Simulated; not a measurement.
The parent structure is KNbO3 in the cubic perovskite structure (space group Pm-3m, No. 221; a = 3.986 Å). Axes: x, y, z lie along the cube axes.

Computed with PBEsol (PAW; 420 eV plane waves; spin-orbit coupling left out).

Modification: the cell is compressed by 0.75 % along z with no lateral relaxation, atoms relaxed at fixed cell.

Q: Predict the new stress.

A: The stress (xx, yy, zz, yz, xz, xy; compression positive) is (0.58, 0.58, 3.26, 0.00, 0.00, 0.00) GPa.

The cells carry an imposed strain or load. Stability against distortions was not tested. Many cubic perovskites are stable only at high temperature; tilts and polar distortions were not tested. This is not the structure that KNbO3 has at room temperature and ambient pressure.
